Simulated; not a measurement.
PbTe (within 0.1 Å of P6₃/mmc, No. 194, 8 atoms in the cell; start mp-2517816; hypothetical NiAs-type structure, not PbTe's rock-salt ground state) was calculated with HSE06 (plane waves, PAW).

Settings: plane-wave cutoff 460 eV, 4×6×4 k mesh (along the axes of the cell as run), Fermi–Dirac smearing 0.01 eV, scalar-relativistic PAW data made under PBE.

Cell (relaxed with PBEsol):

```
PbTe
1.0
    7.83445     0.00000     0.00000
    0.00000     4.47772     0.00000
    0.00000     0.00000     7.74330
Te Pb
4 4
Direct
  0.24972   0.75000   0.08361
  0.75028   0.25000   0.91639
  0.25028   0.25000   0.58361
  0.74972   0.75000   0.41639
  0.00026   0.75000   0.74976
  0.99974   0.25000   0.25024
  0.49974   0.25000   0.24976
  0.50026   0.75000   0.75024
```

Question: Estimate the band gap and smallest direct gap on the k points sampled that the calculation returns.

Answer: 
- band gap = 0.33 eV (on the SCF k mesh)
- smallest direct gap on the k points sampled = 0.37 eV

Note: cell and atoms aren't relaxed at this level (pressure 1.6 GPa).

Spin–orbit coupling is not included; with these elements it can move the gap by several tenths of an eV or more.

Static lattice: no zero-point or thermal effects.

Cost on a shared machine: about 22 core-minutes (a rough figure).

A start named mp-… is a Materials Project structure, which need not be a measured phase.

The program is a code for electronic structure.
